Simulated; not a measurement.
Results of HSE06 (plane waves, PAW) for cubic perovskite BaZrO3.

Settings: plane-wave cutoff 460 eV, 6×6×6 k mesh, Fermi–Dirac smearing 0.01 eV, scalar-relativistic PAW data made under PBE.

Response to compression and expansion:

```json
[
 {"V (Å³/atom)": "13.997", "P (GPa)": "9.45", "direct gap at Γ (eV)": "5.056", "smallest gap on the k mesh (eV)": "4.847"},
 {"V (Å³/atom)": "14.366", "P (GPa)": "4.41", "direct gap at Γ (eV)": "5.023", "smallest gap on the k mesh (eV)": "4.782"},
 {"V (Å³/atom)": "14.686", "P (GPa)": "0.54", "direct gap at Γ (eV)": "4.989", "smallest gap on the k mesh (eV)": "4.725"},
 {"V (Å³/atom)": "15.103", "P (GPa)": "-3.87", "direct gap at Γ (eV)": "4.940", "smallest gap on the k mesh (eV)": "4.649"},
 {"V (Å³/atom)": "15.471", "P (GPa)": "-7.25", "direct gap at Γ (eV)": "4.891", "smallest gap on the k mesh (eV)": "4.582"}
]
```

The fundamental gap (4.72 eV at the equilibrium volume, on the SCF mesh) lies elsewhere than Γ–Γ.

Measured, for comparison: band gap 5.3 eV (temperature not stated, not corrected to a static lattice, first of three measured values (5.3, 4.86, 4.8); as tabulated in Lindman et al. (2015), arXiv:1503.06612).

Spin–orbit coupling is not included.
